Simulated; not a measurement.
One Al atom replaced by Zn at boundaries of Al (fcc). One solute atom a bicrystal cell (high coverage), four sites within 2 Å of a boundary against the site farthest from both (only 3.8 to 4.7 Å away); the lowest of the four is given, negative where the solute is drawn in.

Candidates: Σ17 (223) [1-10] symmetric tilt; Σ11 (113) [1-10] symmetric tilt; Σ9 (221) [1-10] symmetric tilt. Spin-orbit coupling is left out.

Task: Put the candidates in order of segregation energy, lowest first, for PBE.

Result: Σ9 (221) [1-10] symmetric tilt (-0.14 eV), Σ11 (113) [1-10] symmetric tilt (-0.070 eV), Σ17 (223) [1-10] symmetric tilt (-0.042 eV)
